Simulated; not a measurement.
Si on the 1x1 (110) surface of bcc Mo, one in a 1x1 cell, started at the site 'top Mo'

Calculation: PBE (plane waves to 420 eV, PAW).

Set-up: 5 atoms, 6.5 Å thick at the start under the adsorbate (thin: gaps and levels are the slab's own); mesh 12x12x1; 0.1 eV smearing; dipole correction on; 2 atoms held, the rest relaxed; held to the start's symmetry, so lower structures may exist; spin-polarised, no spin-orbit, no U, no dispersion correction. The starting moment vanished. At the end it is bonded to Mo. In PBE this state lies 0.77 eV over the lowest of the starts that converged ('hollow Mo-Mo-Mo').

```yaml
adsorption_energy_against_bulk_silicon_per_atom: 0.058 eV
work_function_of_the_top_face: 4.68 eV
change_of_the_work_function: 0.091 eV
change_of_the_step_from_the_bottom_to_the_top_vacuum_level_against_the_clean_slab: 0.15 eV
energy_released_by_relaxation: 0.097 eV
height of the binding atom over the mean of the host atoms within 0.3 Å of the top one: 2.537 Å
magnetic_moment_of_the_cell: 0.00 μB
nearest_host_atoms_of_the_binding_atom: Mo at 2.54 Å
largest_move_of_a_host_atom: 0.08 Å
cost: around 4 core-minutes (rough)
```

A negative adsorption energy means that the adsorbate is more stable on the surface than in its reference.
